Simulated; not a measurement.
Starting structure for the (001) surface of zinc-blende ZnSe, half plane of Zn, rows along [-110] (bottom of the slab: anion dimers).

```xyz
38
Lattice="8.1098 0.0000 0.0000 0.0000 8.1098 0.0000 0.0000 0.0000 29.0000" Properties=species:S:1:pos:R:3 pbc="T T T"
Se     0.0000     0.7675     8.1501
Se     0.0000     3.2875     8.1501
Se     4.0549     0.7675     8.1501
Se     4.0549     3.2875     8.1501
Zn     2.0275     0.0000     9.3809
Zn     2.0275     4.0549     9.3809
Zn     6.0824     0.0000     9.3809
Zn     6.0824     4.0549     9.3809
Se     2.0275     2.0275    10.8146
Se     2.0275     6.0824    10.8146
Se     6.0824     2.0275    10.8146
Se     6.0824     6.0824    10.8146
Zn     0.0000     2.0275    12.2482
Zn     0.0000     6.0824    12.2482
Zn     4.0549     2.0275    12.2482
Zn     4.0549     6.0824    12.2482
Se     0.0000     0.0000    13.6818
Se     0.0000     4.0549    13.6818
Se     4.0549     0.0000    13.6818
Se     4.0549     4.0549    13.6818
Zn     2.0275     0.0000    15.1154
Zn     2.0275     4.0549    15.1154
Zn     6.0824     0.0000    15.1154
Zn     6.0824     4.0549    15.1154
Se     2.0275     2.0275    16.5491
Se     2.0275     6.0824    16.5491
Se     6.0824     2.0275    16.5491
Se     6.0824     6.0824    16.5491
Zn     0.0000     2.0275    17.9827
Zn     0.0000     6.0824    17.9827
Zn     4.0549     2.0275    17.9827
Zn     4.0549     6.0824    17.9827
Se     0.0000     0.0000    19.4163
Se     0.0000     4.0549    19.4163
Se     4.0549     0.0000    19.4163
Se     4.0549     4.0549    19.4163
Zn     2.0275     0.0000    20.8499
Zn     6.0824     0.0000    20.8499
```

All values below come from PBE (plane waves to 420 eV, PAW).

Slab: 38 atoms, 12.7 Å thick at the start with caps and adatoms (thin: gaps and levels are the slab's own); k 3x3x1, smearing 0.025 eV, dipole-corrected; 8 atoms held, the rest relaxed; start symmetry kept, larger cells not searched; no spin (no spin-polarised run to compare, though such a face may carry moments), no spin-orbit, no U. Held atoms (counted from 1): 9, 10, 11, 12, 13, 14, 15, 16.

Which atoms move most when this structure relaxes, how far, and what energy is gained?

the energy falls by 1.46 eV. In PBE it lies 0.77 eV a 1x1 cell over the lowest computed structure of the same composition (c(2x2) half plane of Zn). Moves over a fifth of the largest (Å, atoms counted from 1):

| atom | Δx | Δy | Δz |
|---|---|---|---|
| Zn37 | 0.00 | 0.01 | -0.49 |
| Zn38 | 0.00 | 0.01 | -0.49 |
| Zn29 | 0.00 | 0.39 | -0.02 |
| Zn30 | 0.00 | -0.39 | -0.01 |
| Zn31 | 0.00 | 0.39 | -0.02 |
| Zn32 | 0.00 | -0.39 | -0.01 |
| Se1 | 0.00 | 0.03 | -0.24 |
| Se3 | 0.00 | 0.03 | -0.24 |
| Se2 | 0.00 | -0.02 | -0.24 |
| Se4 | 0.00 | -0.02 | -0.24 |
| Se34 | 0.00 | -0.01 | 0.24 |
| Se36 | 0.00 | -0.01 | 0.24 |
| Se33 | 0.00 | 0.00 | -0.17 |
| Se35 | 0.00 | 0.00 | -0.17 |
| Zn5 | 0.00 | 0.13 | -0.05 |
| Zn6 | 0.00 | -0.13 | -0.05 |
| Zn7 | 0.00 | 0.13 | -0.05 |
| Zn8 | 0.00 | -0.13 | -0.05 |

Path of the relaxation:

```json
[
 {"step": "1", "E − E_final (eV)": "1.461"},
 {"step": "2", "E − E_final (eV)": "0.428"},
 {"step": "3", "E − E_final (eV)": "0.048"},
 {"step": "4", "E − E_final (eV)": "0.002"},
 {"step": "5", "E − E_final (eV)": "0.000"}
]
```
